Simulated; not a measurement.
Density of states of K5Te3 (I4/m, 16 atoms in the cell).

```yaml
crystal:
  lattice:
    - [-6.93055, 6.93055, 3.22340]
    - [6.93055, -6.93055, 3.22340]
    - [6.93055, 6.93055, -3.22340]
  atoms:
    - { symbol: K, position: [0.75000, 0.25000, 0.50000] }
    - { symbol: K, position: [0.25000, 0.75000, 0.50000] }
    - { symbol: Te, position: [0.34500, 0.15560, 0.50060] }
    - { symbol: Te, position: [0.15560, 0.65500, 0.81060] }
    - { symbol: Te, position: [0.65500, 0.84440, 0.49940] }
    - { symbol: Te, position: [0.84440, 0.34500, 0.18940] }
    - { symbol: Te, position: [0.22130, 0.22130, 0.00000] }
    - { symbol: Te, position: [0.77870, 0.77870, 0.00000] }
    - { symbol: K, position: [0.28060, 0.41170, 0.69230] }
    - { symbol: K, position: [0.41170, 0.71940, 0.13110] }
    - { symbol: K, position: [0.71940, 0.58830, 0.30770] }
    - { symbol: K, position: [0.58830, 0.28060, 0.86890] }
    - { symbol: K, position: [0.09030, 0.22450, 0.31480] }
    - { symbol: K, position: [0.22450, 0.90970, 0.13420] }
    - { symbol: K, position: [0.90970, 0.77550, 0.68520] }
    - { symbol: K, position: [0.77550, 0.09030, 0.86580] }
```

Method: PBEsol, default PAW files made with PBE (plane waves).

SCF settings: basis.ecutwfc = 420 eV; kpoints.mp_grid.grid = 2 2 2; hamiltonian.xc = pbesol; hamiltonian.pseudopotentials = {kind: paw} (the program's default PAW files); scf.occupations.method = methfessel_paxton; scf.occupations.width = 0.1 eV. Keys of the DOS step: output.dos.nscf_kmesh.grid = 3 3 3; output.dos.method = {smearing: {sigma: 0.3}} eV.

The starting cell comes from a database of published, mostly measured structures (it also holds non-ambient and calculated ones), without a prior relaxation at this level. Spin-orbit coupling is off. A gap is left out here, as mesh or smearing make it unsure.

Total DOS (both spins), as means of the tabulated values in each energy bin; the zero is the program's Fermi level or highest filled level, and the curve is cut to this window:

(E (eV), states/eV/cell): (-7.80, 0.00); (-7.40, 0.00); (-7.00, 0.00); (-6.60, 0.00); (-6.20, 0.00); (-5.80, 0.00); (-5.40, 0.00); (-5.00, 0.00); (-4.60, 0.20); (-4.20, 1.07); (-3.80, 0.38); (-3.40, 0.20); (-3.00, 2.27); (-2.60, 5.30); (-2.20, 5.01); (-1.80, 2.09); (-1.40, 10.9); (-1.00, 21.5); (-0.60, 24.3); (-0.20, 11.1); (0.20, 0.77); (0.60, 1.38); (1.00, 1.75)

Keys are those of the program.
